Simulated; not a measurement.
Consider this model of amorphous Si18Na6K6O42.

```
KNaO7Si3
1.0
   10.85551    -0.18277    -0.11292
   -0.18277    11.22745     0.33127
   -0.11292     0.33127    10.10571
Si Na K O
18 6 6 42
Direct
  0.48662   0.54882   0.40582
  0.97178   0.61045   0.88170
  0.24883   0.44195   0.31047
  0.81617   0.38751   0.82557
  0.98668   0.98454   0.40977
  0.15772   0.60686   0.08005
  0.32316   0.49301   0.89002
  0.76194   0.62859   0.71447
  0.60745   0.76796   0.51433
  0.27411   0.86039   0.99082
  0.74215   0.07669   0.26087
  0.83890   0.98813   0.01002
  0.87353   0.72510   0.45566
  0.22151   0.71740   0.74395
  0.53878   0.04544   0.47975
  0.04021   0.96629   0.10771
  0.47036   0.45024   0.14057
  0.72393   0.34207   0.12106
  0.14352   0.67133   0.42463
  0.97398   0.46386   0.28846
  0.22140   0.18054   0.43935
  0.24751   0.94720   0.56104
  0.44966   0.76451   0.20190
  0.79631   0.10105   0.68691
  0.09126   0.26924   0.83741
  0.75515   0.33265   0.47125
  0.51262   0.32225   0.69224
  0.55411   0.90819   0.81587
  0.41754   0.11428   0.16551
  0.78543   0.67668   0.14611
  0.06176   0.96555   0.26766
  0.32267   0.61657   0.79332
  0.85007   0.29037   0.72710
  0.92892   0.87121   0.06201
  0.17211   0.95685   0.03618
  0.33646   0.51539   0.41569
  0.96325   0.08280   0.03999
  0.20193   0.50441   0.98760
  0.34517   0.38406   0.20641
  0.77359   0.98742   0.87097
  0.49739   0.69387   0.43641
  0.60886   0.05155   0.33032
  0.93909   0.65129   0.35111
  0.94829   0.85193   0.47860
  0.94394   0.46740   0.86550
  0.79342   0.44850   0.18808
  0.44389   0.51357   0.99414
  0.60946   0.12796   0.58214
  0.07340   0.05514   0.50740
  0.72782   0.76369   0.41903
  0.75487   0.21560   0.20607
  0.08236   0.66624   0.79096
  0.25435   0.83856   0.83208
  0.40920   0.90414   0.03396
  0.72052   0.48980   0.75541
  0.01246   0.62807   0.03852
  0.17068   0.55522   0.23377
  0.22671   0.75524   0.59210
  0.85584   0.05145   0.36638
  0.86142   0.64121   0.59620
  0.31783   0.36912   0.82460
  0.83829   0.67544   0.84779
  0.64318   0.70955   0.66632
  0.57349   0.46363   0.48862
  0.74976   0.33069   0.96178
  0.55923   0.89972   0.53592
  0.74033   0.99341   0.13335
  0.51111   0.55901   0.23821
  0.24057   0.73116   0.07627
  0.14827   0.35182   0.37055
  0.39422   0.06439   0.44787
  0.56941   0.34566   0.13242
```

Methods: PBE, scalar-relativistic without spin-orbit coupling; r2SCAN, scalar-relativistic without spin-orbit coupling; HSE06, scalar-relativistic without spin-orbit coupling. Neutral PBE cell, which sets geometry, pressure and energy: sampling: a 2×2×2 Γ-centred mesh; Fermi-Dirac width 0.02 eV; no spin polarisation. Exact exchange is cut at the faces of this 10 Å cell, which leaves hybrid gaps a finite-size error.

It comes from a melt-quench run on a machine-learned potential (CHGNet), relaxed afterwards by DFT. O atoms were pushed apart during the dynamics, to hinder bonds among them. The hot cell started wider than the set density and was brought back towards it in steps. It is the lowest in DFT energy of 2 quenches. It is a model cell: composition and starting density were chosen by hand, and all elements were melted together. No dispersion term was used. The quench was far faster than any real one, so the model tends to hold more defects than a real film. Values belong to this one cell and scatter from quench to quench. Volume and shape were free in the relaxation.

Give the pressure and the spacing of the highest filled and lowest empty levels.


```yaml
Pressure on a 2×2×2 Γ-centred mesh: 0.03 GPa
Largest force and stress component on that mesh (the relaxation ran on the zone centre alone): 0.02 eV/Å and 0.1 GPa
Level gap on a 2×2×2 Γ-centred mesh (PBE): 3.56 eV
Level gap at the zone centre (PBE): 3.55 eV
Level gap at the zone centre (r2SCAN): 4.10 eV
Level gap at the zone centre (HSE06): 5.07 eV
Distance between the nearest levels spread over more than a fifth of the atoms or a third of the atoms of their main element (six at least) (PBE, zone centre): 5.09 eV
```

At PBE and the zone centre, how localised are the states just below and above the Fermi level (participation number: the atoms over which a state spreads)?

The highest filled state is spread over 2.6 atoms' worth, largest on O48, with weights by element (charge in smoothed Voronoi cells) O 0.94, Si 0.03, Na 0.03. The lowest empty state is spread over 48.0 atoms' worth, largest on Na23, with weights by element (charge in smoothed Voronoi cells) O 0.54, K 0.18, Na 0.16.

At PBE the levels at the filled edge of the gap are localised (band-tail or defect states), and the nearest spread-out levels lie 5.1 eV apart at the zone centre.

Bonds are counted up to Si-Si 2.60 Å, Si-Na 3.05 Å, Si-K 3.45 Å, Si-O 1.92 Å, Na-Na 3.65 Å, Na-K 4.06 Å, Na-O 3.20 Å, K-K 4.47 Å, K-O 3.50 Å, O-O 1.58 Å. Two cations that share two anions don't count as bonded, nor two that share one unless they lie closer than Si-Si 2.38 Å, Si-Na 2.96 Å, Si-K 3.36 Å, Na-Na 3.55 Å, Na-K 3.95 Å, K-K 4.34 Å.

Added carriers, by the program with PBE, scalar-relativistic without spin-orbit coupling on the zone centre alone. Charged cells keep the cell fixed and stand in a uniform background, with no image correction, at a width of 0.01 eV; where the count is odd the moment is locked at 1 μB, unless the neutral cell bore moments. Each starts from the undistorted neutral geometry alone. PBE's self-interaction favours spread-out carriers, so it can miss traps that a hybrid finds.

What happens at PBE when the cell takes an extra electron and the atoms relax?

Relaxation lowers the charged cell by 0.03 eV. The largest moves are Na19 0.10 Å, Na22 0.10 Å, K27 0.08 Å, K25 0.07 Å. The level that holds the added charge spreads over 42.3 atoms' worth, most on Na23 (weight 0.05): a carrier spread over the cell. No bond crosses its cut-off with a change of over 0.15 Å (metal-metal contacts aside). Made neutral again at that geometry, the cell lies +0.03 eV from the neutral start.

What happens at PBE when the cell takes a hole and the atoms relax?

Relaxation lowers the charged cell by 0.11 eV. The largest moves are Na22 0.28 Å, K29 0.26 Å, K26 0.22 Å, Na21 0.21 Å. The level that was emptied spreads over 4.9 atoms' worth, most on O48 (weight 0.33): a localised (trapped) carrier, which neighbours of that atom can share. No bond crosses its cut-off with a change of over 0.15 Å (metal-metal contacts aside). Made neutral again at that geometry, the cell lies +0.22 eV from the neutral start.
